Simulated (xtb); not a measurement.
xtb 6.7.1, GFN1-xTB: Co(NMe2)(nacnac)(dme) (CC1=CC(C)=[N](C)->[Co]2([N](C)C)([N]1C)<-[O](C)CC[O]->2C), charge 0, multiplicity 4, 48 atoms. The geometry is a generated start, not checked to be a minimum at this level.

| Property | Result |
|---|---|
| method | GFN1-xTB |
| --acc | 1 (default) |
| --etemp (K) | 300 (default) |
| detailed input (--input) | none: ANC optimiser, Lindh (1995) Hessian, microcycle=20, maxdispl=1.0, hlow=0.01 (default) |
| basis functions | 140 |
| valence electrons | 117 |

Charge 0 and multiplicity 4 are set for this test and not shown to be the ground state. GFN-xTB has no spin term: --uhf 3 sets the occupations alone.

The structure is relaxed from this start with --opt LEVEL for the levels crude, sloppy, loose, lax, normal, tight, vtight, extreme, once each. Up to the end of the extreme run atoms move by at most 0.52 Å along an axis.

### Question
Which level is enough to come within 5 meV of the tightest end point?

### Answer
lax: 17 cycles against 68, ending 3.0 meV above.

| level | cycles | energy above the extreme run (meV) | gradient norm (eV/Å) |
|---|---|---|---|
| crude | 4 | 21 | 0.15 |
| sloppy | 5 | 19 | 0.19 |
| loose | 12 | 7.1 | 0.10 |
| lax | 17 | 3.0 | 0.077 |
| normal | 23 | 1.6 | 0.031 |
| tight | 39 | 0.40 | 0.0080 |
| vtight | 68 | under 0.01 | 0.0014 |
| extreme | 68 | — | 0.0014 |
